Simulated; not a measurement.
**How the c axis length of SnF4 (I4/mmm, No. 139) moves with the method**

No measured value is used here.

| level (code) | value (Å) |
|---|---|
| LDA | 7.569 |
| PBE | 8.810 |
| PBEsol | 8.180 |
| PBE-D3(BJ) | 8.167 |
| PBE-D4 | ? |
| r²SCAN | 7.867 |
| r²SCAN-D4 | 7.773 |
| r²SCAN+rVV10 | ? |

Task: Complete the blanks.

Result: 
- PBE-D4, value (Å): 8.112
- r²SCAN+rVV10, value (Å): 7.671

The program's density-functional and Hartree–Fock values are scalar-relativistic unless marked +SOC, with PAW data made under PBE.
